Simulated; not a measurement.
Data:

End structure of the (110) surface of TiAl3 in its 1x1 cell (cut with top plane 2 Al, bottom plane 2 Al), outermost plane spacing 1.36 Å in the ideal cut (one of several cuts of this face), with 2 Al a cell over the bulk's ratio:

```xyz
18
Lattice="5.0961 0.0000 0.0000 2.1932 4.6000 0.0000 0.0000 0.0000 27.0000" Properties=species:S:1:pos:R:3 pbc="T T T"
Al     2.5480     0.0000     8.1430
Al     1.0966     2.3000     8.1430
Al     0.0000     0.0000     9.2328
Ti     3.6447     2.3000     9.3888
Al     1.0966     2.3000    10.7915
Al     2.5480     0.0000    10.7915
Al     3.6447     2.3000    12.1142
Ti     0.0000     0.0000    12.1710
Al     2.5480     0.0000    13.5000
Al     1.0966     2.3000    13.5000
Al     0.0000     0.0000    14.8858
Ti     3.6447     2.3000    14.8290
Al     1.0966     2.3000    16.2085
Al     2.5480     0.0000    16.2085
Al     3.6447     2.3000    17.7672
Ti     0.0000     0.0000    17.6112
Al     2.5480     0.0000    18.8570
Al     1.0966     2.3000    18.8570
```

Model: 18-atom slab, Al14Ti4, 10.9 Å thick at the start, 8x8x1 mesh, Fermi-Dirac 0.1 eV, dipole correction, single point; on the structure that PBE left under its start's symmetry; no spin, no spin-orbit, no U.

Q: Estimate the work function of the top face that the program with r2SCAN, at the PBE geometry returns for this input.

A: 4.21 eV
